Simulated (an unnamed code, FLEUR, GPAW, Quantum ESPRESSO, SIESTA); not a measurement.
## Code comparison for NiAl (P1, 2 atoms in the cell)

Self-consistent single point, at a second geometry (atoms moved at random). First geometry:

```
NiAl
1.0
    2.89000     0.00000     0.00000
    0.00000     2.89000     0.00000
    0.00000     0.00000     2.89000
Al Ni
1 1
Direct
  0.50000   0.50000   0.50000
  0.00000   0.00000   0.00000
```

Second geometry:
```xyz
2
Lattice="2.8900 0.0000 0.0000 0.0000 2.8900 0.0000 0.0000 0.0000 2.8900" Properties=species:S:1:pos:R:3 pbc="T T T"
Al     1.4722     1.4376     1.4602
Ni    -0.0272     0.0074    -0.0152
```

Shared settings, as the unnamed code writes them: kpoints.mp_grid.grid = 9 9 9; scf.occupations.method = gaussian; scf.occupations.width = 0.136 eV. Potentials and cutoffs stand in the table.

| code | model | ΔF from the first geometry (meV/atom) | pressure (GPa) | largest force (eV/Å) | cutoff |
|---|---|---|---|---|---|
| GPAW | PBE, GPAW PAW datasets PBE (gpaw-data 1.0.1) | 6.1 | 1.52 | 0.382 | 850 eV |
| SIESTA | GGA PBE, numerical atomic orbitals DZP, PseudoDojo PBE standard norm-conserving potentials (rewritten from UPF to PSML) | 6.1 | -1.60 | 0.398 | grid 350 Ry |
| unnamed code | PBE, default PAW files | 5.9 | 0.61 | 0.369 | default |
| Quantum ESPRESSO | PBE, SSSP 1.1.2 efficiency (PBE) pseudopotentials | 6.0 | 0.84 | 0.373 | 50 Ry |
| FLEUR | PBE, all-electron FLAPW (FLEUR), scalar-relativistic valence | – | – | 0.384 | Kmax 4.6 1/bohr |

A dash marks a value that a program does not give, or that is left out as unsure.

On the unnamed code's run: spin polarisation is off.

The spread over the programs that give each value: ΔF from the first geometry within 0.2 meV/atom; pressure within 3.12 GPa; largest force within 0.029 eV/Å.

SIESTA uses small atom-centred bases, whose incompleteness enters pressures, forces and empty levels differently from a plane-wave cutoff. FLEUR treats all electrons, but the usual bases taken here (sphere radii, linearisation, local orbitals, empty states) were not tested for convergence, so the values are no reference for the others. The unnamed code's pressure is given at a fixed set of plane waves, as the other plane-wave codes print theirs; with its correction for the finite basis it is 0.68 GPa. In the pressure, SIESTA (by 2.44) lies more than 1 GPa from the median of the plane-wave programs.

The starting cell has typed, rounded lattice constants, without a prior relaxation at this level. For this run, on top of that: atoms moved at random.

Left out of this page: CP2K (unsound by tests on forces, stress, charge or solver warnings).

Keys are those of the unnamed code.
